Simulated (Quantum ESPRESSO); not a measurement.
A user runs Quantum ESPRESSO on As2CaZn2 (P-3m1, 5 atoms in the cell) and asks whether the run is sound. The aim is a self-consistent single point with DFT, LDA (PZ), plane waves, PSlibrary ultrasoft (LDA) pseudopotentials.

Cell that was meant: a = 4.1620 Å, b = 4.1620 Å, c = 7.0100 Å, α = 90.00°, β = 90.00°, γ = 120.00°.

Part of the input:

```fortran
    ibrav = 0
    nat = 5
    ntyp = 3
    ecutwfc = 25
    ecutrho = 150
    occupations = 'smearing'
    smearing = 'methfessel-paxton'
    degauss = 0.0073499
```

The program printed (abridged):

```
     file Ca.pz-spn-rrkjus_psl.1.0.0.UPF: wavefunction(s)  3S renormalized
   [... lines left out ...]
        k(    1) = (   0.0000000   0.0000000   0.0000000), wk =   0.0049383
        k(    2) = (   0.0000000   0.0000000   0.1187447), wk =   0.0098765
        k(    3) = (   0.0000000   0.0000000   0.2374893), wk =   0.0098765
   [... 47 lines left out ...]

     Dense  grid:    21975 G-vectors     FFT dimensions: (  32,  32,  54)

     Smooth grid:    12043 G-vectors     FFT dimensions: (  25,  25,  45)

     Initial potential from superposition of free atoms

     starting charge      43.9901, renormalised to      44.0000
     Self-consistent Calculation

     iteration #  1     ecut=    25.00 Ry     beta= 0.50

     Threshold (ethr) on eigenvalues was too large:
     Diagonalizing with lowered threshold

     total energy              =    -411.21440852 Ry
     estimated scf accuracy    <       0.27391450 Ry

     iteration #  2     ecut=    25.00 Ry     beta= 0.50

     total energy              =    -411.28378029 Ry
     estimated scf accuracy    <       0.07097927 Ry

     iteration #  3     ecut=    25.00 Ry     beta= 0.50

     total energy              =    -411.29728595 Ry
     estimated scf accuracy    <       0.01265047 Ry

   [... 7 blocks of this kind left out ...]

     iteration # 11     ecut=    25.00 Ry     beta= 0.50

     total energy              =    -411.29957739 Ry
     estimated scf accuracy    <          2.1E-09 Ry

     iteration # 12     ecut=    25.00 Ry     beta= 0.50
     End of self-consistent calculation

     the Fermi energy is     7.8899 ev

!    total energy              =    -411.29957740 Ry
     estimated scf accuracy    <          6.2E-11 Ry
     smearing contrib. (-TS)   =       0.00000884 Ry
     internal energy E=F+TS    =    -411.29958623 Ry

     convergence has been achieved in  12 iterations

     Forces acting on atoms (cartesian axes, Ry/au):

     atom    1 type  1   force =     0.00000000    0.00000000    0.00713381
     atom    2 type  1   force =     0.00000000   -0.00000000   -0.00713381
     atom    3 type  2   force =    -0.00000000    0.00000000    0.00000000
     atom    4 type  3   force =     0.00000000    0.00000000    0.00427226
     atom    5 type  3   force =    -0.00000000   -0.00000000   -0.00427226

     Total force =     0.011760     Total SCF correction =     0.000008

          total   stress  (Ry/bohr**3)                   (kbar)     P=    -1092.17
  -0.00742661   0.00000000   0.00000000        -1092.49        0.00        0.00
   0.00000000  -0.00742661   0.00000000            0.00    -1092.49        0.00
   0.00000000   0.00000000  -0.00741995            0.00        0.00    -1091.51

   JOB DONE.
```

### Question
Is this run sound? If not, what is wrong?

### Answer
The run is not sound. The plane-wave cutoff is far too low, and the strongly negative pressure is a sign of it. The likely cause is an energy in the wrong unit: `ecutwfc = 25` is read as 25 Ry, where 25 Ha (50 Ry) was meant, and `ecutrho` is too low with it. A bare number is read in the key's own unit, and eV, Ry (13.6 eV) and Ha (27.2 eV) lie far apart, so the setting ends up far from the one that was meant. To fix it, convert the value to the unit that the key expects. The run converged in 12 iterations without an error; against the sound input the free energy goes up by 2.56 eV/atom, the pressure goes from -5.17 to -109.2 GPa, the largest force goes from 0.138 to 0.183 eV/Å and the gap on the mesh goes from 0.283 to 0.302 eV.

The sound input it was made from differs as follows (other fixes are possible):
```diff
-    ecutwfc = 25
-    ecutrho = 150
+    ecutwfc = 50
+    ecutrho = 300
```

With that input, the run converged in 12 iterations: free energy E − TS -5608.8059 eV; top of the valence band (on the code's own zero) 7.78 eV; gap on the k-point mesh 0.28 eV; pressure -5.17 GPa; largest force (vector length) 0.138 eV/Å (DFT, LDA (PZ), plane waves, PSlibrary ultrasoft (LDA) pseudopotentials).

On the sound input: the starting cell comes from a database of published, mostly measured structures (it also holds non-ambient and calculated ones), without a prior relaxation at this level. With a pressure of about -5 GPa the cell is away from its equilibrium volume at this level.
